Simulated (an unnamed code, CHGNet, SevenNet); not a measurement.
**GaSe (P-6m2, No. 187): properties by level of theory**

| level (code) | equilibrium lattice constant a (Å) | c axis length (Å) |
|---|---|---|
| CHGNet-r²SCAN (CHGNet) | 3.780 | 15.970 |
| SevenNet-0 (SevenNet) | (withheld) | (withheld) |
| PBE-D3(BJ) (unnamed code) | 3.772 | 15.867 |
| r²SCAN (unnamed code) | 3.773 | (withheld) |

### Question
Complete the blanks.

### Answer

- SevenNet-0 (SevenNet), equilibrium lattice constant a (Å): 3.821
- SevenNet-0 (SevenNet), c axis length (Å): 17.392
- r²SCAN (unnamed code), c axis length (Å): 16.663

The unnamed code's density-functional and Hartree–Fock values are scalar-relativistic unless marked +SOC, with PAW data made under PBE.

Computed values are for the static lattice.
